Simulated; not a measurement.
Consider a periodic stack without vacuum, hcp Ti (0 0 1) on corundum In2O3 (0 0 1) (film strained to the substrate, started from cuts of the bulks and a machine-learned relaxation): substrate slab In12O18, film Ti16, surface cells [[0, 1], [-1, 0]] and [[-2, -2], [0, -2]], film strained by -5.1 and -5.1 %, outermost planes In/In and Ti/Ti as cut, which need not be the usual terminations and can put a slab off its formula. Its start:

```xyz
46
Lattice="5.5757 0.0000 0.0141 2.7879 4.8287 -0.0030 -0.6229 1.1450 25.8940" Properties=species:S:1:pos:R:3 pbc="T T T"
In     5.6016     3.1751     2.8789
In     2.7090     4.8036     3.7631
In     3.0241     1.7834     0.3693
In     2.7276     1.6084     5.4002
O      0.8078     1.8007     4.4790
O      5.3992     1.2673     1.9735
O      6.2678     4.6768     4.4027
O      1.9675     3.5172     2.0029
O      3.8953     3.1257     4.3584
O      4.6050     4.1059     1.1627
In     2.7198     4.8159     7.8485
In     2.7242     1.5929     8.5372
In     5.5062     3.2066     6.0494
In     5.5048     3.1921    10.3279
O      3.5557     3.3737     9.4107
O      1.8923     3.0530     6.9217
O      0.7675     1.4213     9.4041
O      4.6691     4.9803     6.9267
O      6.6260     4.8087     9.4211
O      4.3833     1.5911     6.9266
In     2.7349     1.5697    12.6899
In     5.5762     3.2108    13.4866
In     2.7220     4.8181    10.9891
In     1.8748     4.4786    15.2561
O      4.9625     5.7816    17.1228
O      4.6560     4.5972    11.9164
O      3.7739     2.4688    14.4298
O      4.7374     1.7726    11.9336
O      1.1599     1.4468    14.2606
O      1.6266     3.1946    11.8682
Ti     6.1199     4.4109    17.8130
Ti     3.6706     2.2503    16.2937
Ti     3.3744     4.5906    17.7258
Ti     0.8308     1.9249    16.0451
Ti     2.1662     2.1514    18.8189
Ti     4.0271     4.5979    20.2573
Ti     5.0006     2.1425    19.0133
Ti     6.8505     4.2774    20.4586
Ti     5.0090     4.4816    22.6994
Ti     3.4886     2.0410    21.2759
Ti     2.1955     4.6690    23.6764
Ti     0.7023     1.8993    21.8424
Ti     1.9323     0.0397    25.3408
Ti     3.4385     2.0870    23.7916
Ti     4.8942     1.0174    26.6332
Ti     6.0584     2.4246    24.3090
```

The start was prepared with a machine-learned potential, and the result is one local minimum, with the in-plane cell held and forces under 0.04 eV/Å; the film can end far from its bulk form.

These are PBE (plane waves to 420 eV, PAW) values and carry that method's errors. Spin–orbit coupling is left out; the runs are not spin-polarised; PBE gaps are too small against experiment. Its k-point mesh 6×6×1, Fermi–Dirac width 0.05 eV.

Question: Predict the relaxed interface.

Answer: 
| Quantity | Value |
|---|---|
| interface area | 26.9 Å² |
| period | 26.13 Å |
| gaps between the outermost planes at the two interfaces | -0.93 and -0.60 Å |
| In–Ti contacts across the interfaces within 1.22 times the sum of covalent radii | 19, mean 3.19 Å |
| O–Ti contacts across the interfaces within 1.22 times the sum of covalent radii | 12, mean 1.99 Å |
